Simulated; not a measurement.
For GaSe (P-6m2, No. 187), LDA (plane waves, PAW) gives:

```
Property                    Value
-------------------  ------------
lattice parameter a       3.714 Å
lattice parameter c      15.639 Å
bulk modulus B0          27.1 GPa
cohesive energy      4.03 eV/atom
band gap                  0.79 eV
```

### Question
What does r²SCAN (PAW) give for the same quantities?

### Answer

- lattice constant a: 3.772 Å (goes up by 1.6 %)
- lattice parameter c: 16.670 Å (rises by 6.6 %)
- bulk modulus: 13.5 GPa (drops by 50 %)
- cohesive energy: 3.38 eV/atom (shrinks by 0.65 eV/atom)
- band gap: 1.59 eV (increases by 0.80 eV)

Changes are worked out from the printed values.

Unless a cell is named, each level is at its own relaxed cell (LDA 23.35, r²SCAN 25.68 Å³/atom).

Levels without +SOC have no spin–orbit coupling; where heavier elements are present it shifts gaps, mostly down, and can invert bands. Density-functional gaps are differences of (generalised) Kohn–Sham levels.

Caveats: the bulk modulus is −V dP/dV from two relaxed cells at ±2 % in volume (LDA, r²SCAN). The program's density-functional and Hartree–Fock values are scalar-relativistic unless marked +SOC, with PAW data made under PBE.
